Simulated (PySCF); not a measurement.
PySCF 2.14.0, TPSSH/def2-svp, df: Al(F)2(NEt2) (CC[N](CC)[Al]([F])[F]), 18 atoms. The geometry is a generated start, not checked to be a minimum at this level.

```yaml
task: energy
method: tpssh
basis: def2-svp
two_electron_scheme: density fitting
mol.max_memory: 3000 MB
mf.max_cycle: 100
mf.init_guess: minao (default)
mf.DIIS: CDIIS (default)
mf.conv_tol: 1e-09 (default)
mf.grids.level: 3 (default)
basis_functions: 166
grid_points: 216160
```

```xyz
18

Al     0.9162     0.4775     1.9233
F      2.2700    -0.3216     2.4111
F      0.5913     1.9274     2.6298
N     -0.2090    -0.2490     0.7435
C     -1.2533     0.5825     0.1586
C     -0.6988     1.7193    -0.6944
C      0.0904    -1.5181     0.1041
C      0.8175    -1.3851    -1.2318
H     -1.9195    -0.0510    -0.4344
H     -1.8379     1.0209     0.9740
H     -1.4927     2.4030    -0.9877
H      0.0370     2.2684    -0.0995
H     -0.2070     1.3439    -1.5875
H      0.7277    -2.0784     0.7933
H     -0.8405    -2.0815    -0.0334
H      1.7072    -0.7709    -1.0955
H      1.1196    -2.3648    -1.5923
H      0.1818    -0.9225    -1.9813
```

One run each on 2 threads, 1 BLAS thread. Values of diis_space tried: 3, 5, 8 (default), 12, 20.

### Question
Which value of diis_space needs the fewest Fock builds, and what happens away from it?

### Answer
Fewest Fock builds, within one of each other: 5 with 12, 8 (default) with 13, 12 with 13, 20 with 13. The count rises to 19 at 3. All converge to one solution.

```tsv
diis_space	Fock builds	end
3	19	same solution
5	12	same solution
8 (default)	13	same solution
12	13	same solution
20	13	same solution
```
